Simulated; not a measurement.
## (Si,Sn): SnSi

A 64-atom cell of (Si,Sn) started in the diamond structure, site fractions Si 0.500, Sn 0.500, short-range order -0.16 among the nearest mixed sites of the first mixed sublattice (0 is random, a negative value favours unlike neighbours), space group P1 at the end.

The mixing enthalpy is taken against the end members in the diamond type, relaxed in the same cell and mesh.

Computed with PBE (plane waves to 420 eV, PAW). Spin–orbit coupling is left out. Its k-point mesh 2×2×2 shifted by 0.5, 0.5, 0.5, Fermi–Dirac width 0.01 eV.

```
Property                                                                                          Result
----------------------------------------------------------  --------------------------------------------
volume per atom                                                                                 27.65 Å³
Si–Sn bonds (within 1.22 times the sum of covalent radii)   2.630 Å on average, from 2.568 to 2.699 (74)
Sn–Sn bonds (within 1.22 times the sum of covalent radii)   2.816 Å on average, from 2.781 to 2.862 (27)
Si–Si bonds (within 1.22 times the sum of covalent radii)   2.423 Å on average, from 2.365 to 2.498 (27)
mixing enthalpy per site of the mixed sublattice                                                 135 meV
departure of the mean lattice parameter from Vegard's line                                        -0.2 %
PBE gap over the mesh and listed points off it                                                   0.07 eV
```

```
CELL_PARAMETERS angstrom
     12.09410    -0.01095    -0.01768
     -0.01098    12.08882    -0.00024
     -0.01768    -0.00025    12.10166
ATOMIC_POSITIONS crystal
  Sn 0.52223 0.99909 0.99787
  Sn 0.74400 0.26256 0.00744
  Si 0.76218 0.01158 0.24339
  Sn 0.00690 0.99383 0.00999
  Sn 0.23808 0.25607 0.00922
  Sn 0.49430 0.49472 0.99085
  Sn 0.75973 0.75365 0.99396
  Sn 0.23676 0.01228 0.26425
  Sn 0.50747 0.24687 0.24999
  Si 0.76245 0.48852 0.25877
  Si 0.49274 0.00909 0.49417
  Sn 0.75754 0.24584 0.48483
  Sn 0.75171 0.98436 0.74064
  Sn 0.98562 0.49187 0.99237
  Sn 0.24998 0.74782 0.97565
  Si 0.99637 0.24678 0.25407
  Sn 0.25484 0.48837 0.25546
  Sn 0.49402 0.74253 0.25996
  Si 0.98748 0.99358 0.49299
  Sn 0.25698 0.25321 0.49753
  Sn 0.50925 0.50089 0.50627
  Sn 0.75488 0.74075 0.50879
  Sn 0.24156 0.99133 0.75248
  Si 0.50313 0.27113 0.74781
  Si 0.74209 0.51041 0.75878
  Sn 0.98363 0.75836 0.25789
  Sn 0.00511 0.50334 0.49420
  Sn 0.23922 0.74726 0.49846
  Si 0.00491 0.25931 0.75526
  Sn 0.24891 0.50216 0.74659
  Si 0.51202 0.74033 0.75376
  Si 0.99594 0.74727 0.74338
  Si 0.64038 0.12114 0.13218
  Si 0.87547 0.37169 0.14450
  Si 0.88493 0.11547 0.36361
  Si 0.11323 0.13625 0.13807
  Si 0.37719 0.37088 0.12467
  Sn 0.63828 0.61105 0.13200
  Si 0.86551 0.88663 0.13075
  Si 0.38156 0.12347 0.38095
  Si 0.63692 0.38194 0.36803
  Si 0.86632 0.61422 0.37136
  Sn 0.61146 0.13103 0.62218
  Sn 0.87131 0.38152 0.63876
  Sn 0.88017 0.13094 0.87339
  Sn 0.12249 0.62597 0.12330
  Sn 0.36726 0.88061 0.12272
  Si 0.11898 0.36317 0.36841
  Si 0.37025 0.61740 0.38494
  Sn 0.63160 0.89332 0.37626
  Sn 0.10664 0.12557 0.61958
  Si 0.38251 0.37484 0.62931
  Si 0.62853 0.62415 0.64371
  Si 0.89072 0.86773 0.61917
  Sn 0.38306 0.13787 0.87232
  Si 0.62518 0.38293 0.86293
  Si 0.87317 0.62733 0.85810
  Si 0.10984 0.88296 0.38572
  Si 0.11575 0.63239 0.63101
  Sn 0.39132 0.86866 0.62344
  Si 0.11895 0.37193 0.87002
  Si 0.38537 0.62944 0.86037
  Si 0.62471 0.86036 0.86592
  Si 0.10894 0.86199 0.86527
```
